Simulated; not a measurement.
**Energy of TiSi (space group No. 225) less that of TiSi (space group No. 62), by level of theory**

No measured value is used here. The No. 225 cell is a hypothetical rocksalt structure.

```csv
level (code),value (meV/atom)
PBE,331
PBEsol,365
PBE-D3(BJ),[?]
r²SCAN,[?]
HSE06,332
PBE0,338
```

Q: Fill in the missing entries.

A: 
- PBE-D3(BJ), value (meV/atom): 385
- r²SCAN, value (meV/atom): 340

HSE06, PBE0: hybrids on metals are sensitive to the k mesh and can open a false gap. Values are at the level's own relaxed cell; HSE06 at the r²SCAN cell; PBE0 at the r²SCAN cell. The program's density-functional and Hartree–Fock values are scalar-relativistic unless marked +SOC, with PAW data made under PBE.
